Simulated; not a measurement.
Bond-angle distributions (per cent of the angles at each element, bins of 10°) of a relaxed model of amorphous silicon oxynitride (Si24O36N8) at 2.39 g/cm³. The numbers are results of PBE, scalar-relativistic without spin-orbit coupling (plane waves to 420 eV, PAW), not measurements.

It comes from a melt-quench run on a machine-learned potential (CHGNet), relaxed afterwards by DFT. O and N atoms were pushed apart under 1.9 Å during the dynamics, to hinder bonds among them. The hot cell started wider than the set density and was brought back towards it in steps. It is the lowest in DFT energy of 2 quenches. It is a model cell: composition and starting density were chosen by hand, and all elements were melted together. No dispersion term was used. A short ab initio anneal came between quench and relaxation. Its density started from a set value of 2.36 and ended at 2.39 g/cm³. The simulated quench (nominally 600 K/ps over its main leg) is rapid and tends to freeze in more defects than a deposited or slowly cooled glass has. A cell of this size samples the disorder only roughly. The volume was free in the relaxation, at fixed shape. Stress components on the final sampling reach 2.8 GPa.

Bonds are counted up to Si-Si 2.60 Å, Si-O 2.10 Å, Si-N 2.04 Å, O-O 1.58 Å, O-N 1.64 Å, N-N 1.70 Å. Two cations that share two anions don't count as bonded, nor two that share one unless they lie closer than Si-Si 2.38 Å.

| angle (°) | at Si | at O |
|---|---|---|
| 50-60 | 0 | 0 |
| 60-70 | 0 | 0 |
| 70-80 | 1 | 0 |
| 80-90 | 7 | 2 |
| 90-100 | 10 | 5 |
| 100-110 | 41 | 5 |
| 110-120 | 28 | 21 |
| 120-130 | 10 | 21 |
| 130-140 | 1 | 21 |
| 140-150 | 1 | 12 |
| 150-160 | 0 | 7 |
| 160-170 | 1 | 0 |
| 170-180 | 1 | 5 |

They go with these counts of neighbours within the cut-offs, cation contacts included: Si mean 4.0, most often 4; O mean 2.1, most often 2.
